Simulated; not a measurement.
**ZnS: response to strain**

Base system: ZnS in the wurtzite structure (space group P6_3mc, No. 186; a = 3.845 Å, c = 6.305 Å). Axes: x lies along a and z along c of the hexagonal cell.

Strains are applied to the cell and any free atomic positions relax.

All numbers come from PBE, PAW, 420 eV (without spin-orbit coupling).

Notes on the quantities. energy relative to the base: free energy F.

```csv
uniaxial strain ε_xx (%),energy relative to the base (meV/atom)
0,0.0
0.6,?
1.2,1.0
1.8,2.3
2.4,4.1
3,6.3
```

Fit ΔE = Aε² + Bε³ (ε in %) to the rows shown and predict the withheld row.

Least squares on the printed values gives A = 0.727 and B = -0.0086 meV/atom (largest residual 0.0 meV/atom); this predicts 0.3 meV/atom, and the run gives 0.3 meV/atom, in agreement.

Stability against distortions was not tested.
